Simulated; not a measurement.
A structure of Hf-slab on hBN (a run towards one local minimum of the spacing) (the planes next to the gap being B/N below and Hf above; layers strained to one cell) off equilibrium:

```xyz
52
Lattice="8.6908 0.0000 0.0000 -4.3454 7.5265 0.0000 0.0000 0.0000 28.6000" Properties=species:S:1:pos:R:3 pbc="T T T"
B     -1.4485     5.0176     9.5000
B     -1.4485     7.5265     9.5000
B      0.7242     1.2544     9.5000
B      0.7242     3.7632     9.5000
B      0.7242     6.2721     9.5000
B      2.8969     2.5088     9.5000
B      2.8969     5.0176     9.5000
B      2.8969     7.5265     9.5000
B      5.0696     1.2544     9.5000
B      5.0696     3.7632     9.5000
B     -3.6212     6.2721     9.5000
B     -1.4485     2.5088     9.5000
N     -0.7242     3.7632     9.5000
N     -0.7242     6.2721     9.5000
N     -2.8969     7.5265     9.5000
N      1.4485     2.5088     9.5000
N      1.4485     5.0176     9.5000
N      3.6212     1.2544     9.5000
N      3.6212     3.7632     9.5000
N      3.6212     6.2721     9.5000
N      1.4485     7.5265     9.5000
N      5.7939     2.5088     9.5000
N     -2.8969     5.0176     9.5000
N     -0.7242     1.2544     9.5000
Hf     0.6208     1.7920    11.6000
Hf     0.0000     5.0176    11.6000
Hf     3.7246     0.7168    11.6000
Hf     3.1039     3.9424    11.6000
Hf     2.4831     7.1681    11.6000
Hf     6.2077     2.8672    11.6000
Hf    -3.1039     6.0929    11.6000
Hf     1.8623     0.3584    14.1000
Hf     1.2415     3.5840    14.1000
Hf     0.6208     6.8097    14.1000
Hf     4.3454     2.5088    14.1000
Hf     3.7246     5.7344    14.1000
Hf     7.4493     1.4336    14.1000
Hf    -1.8623     4.6592    14.1000
Hf     0.6208     1.7920    16.6000
Hf     0.0000     5.0176    16.6000
Hf     3.7246     0.7168    16.6000
Hf     3.1039     3.9424    16.6000
Hf     2.4831     7.1681    16.6000
Hf     6.2077     2.8672    16.6000
Hf    -3.1039     6.0929    16.6000
Hf     1.8623     0.3584    19.1000
Hf     1.2415     3.5840    19.1000
Hf     0.6208     6.8097    19.1000
Hf     4.3454     2.5088    19.1000
Hf     3.7246     5.7344    19.1000
Hf     7.4493     1.4336    19.1000
Hf    -1.8623     4.6592    19.1000
```

Level of theory: PBE+D3(BJ) (plane waves to 420 eV, PAW). Spin–orbit coupling is left out. Its k-point mesh 5×5×1, Fermi–Dirac width 0.05 eV. A dipole correction is on.

Problem. What forces act on the atoms (eV/Å, in the order given)?

Solution. 
```
atom      Fx      Fy      Fz
----  ------  ------  ------
B1    -0.371  -0.076   0.266
B2    -0.643  -0.030  -0.212
B3    -0.097  -0.577  -2.557
B4     0.252  -0.283   0.266
B5     0.120   0.360   0.266
B6     0.064  -0.300   1.387
B7     0.296   0.572  -0.212
B8     0.548   0.205  -2.557
B9     0.228   0.205   1.387
B10   -0.292   0.095   1.387
B11   -0.452   0.372  -2.557
B12    0.348  -0.542  -0.212
N13    0.171   1.065  -0.798
N14    0.837  -0.681  -0.798
N15   -0.022  -0.425  -0.445
N16   -0.641  -0.370  -1.306
N17   -1.008  -0.385  -0.798
N18    0.145  -0.571  -2.466
N19   -0.567   0.160  -2.466
N20   -0.357   0.231  -0.445
N21    0.641  -0.370  -1.306
N22    0.422   0.411  -2.466
N23    0.000   0.740  -1.306
N24    0.379   0.194  -0.445
Hf25  -0.048   0.671   2.894
Hf26   0.000   0.000   0.724
Hf27   0.296   0.704   3.530
Hf28   0.462  -0.608   3.530
Hf29  -0.557  -0.377   2.894
Hf30  -0.758  -0.096   3.530
Hf31   0.605  -0.294   2.894
Hf32  -0.011  -0.052  -0.107
Hf33  -0.219  -0.173  -0.282
Hf34   0.259  -0.104  -0.282
Hf35   0.000   0.000  -0.409
Hf36  -0.039   0.035  -0.107
Hf37   0.050   0.016  -0.107
Hf38  -0.040   0.276  -0.282
Hf39   0.033   0.009   0.754
Hf40   0.000   0.000   0.853
Hf41   0.024   0.003   0.780
Hf42  -0.009  -0.023   0.780
Hf43  -0.024   0.024   0.754
Hf44  -0.015   0.019   0.780
Hf45  -0.009  -0.033   0.754
Hf46  -0.016  -0.008  -0.764
Hf47  -0.002  -0.013  -0.793
Hf48   0.012   0.005  -0.793
Hf49   0.000   0.000  -0.815
Hf50   0.001   0.017  -0.764
Hf51   0.014  -0.010  -0.764
Hf52  -0.010   0.008  -0.793
```
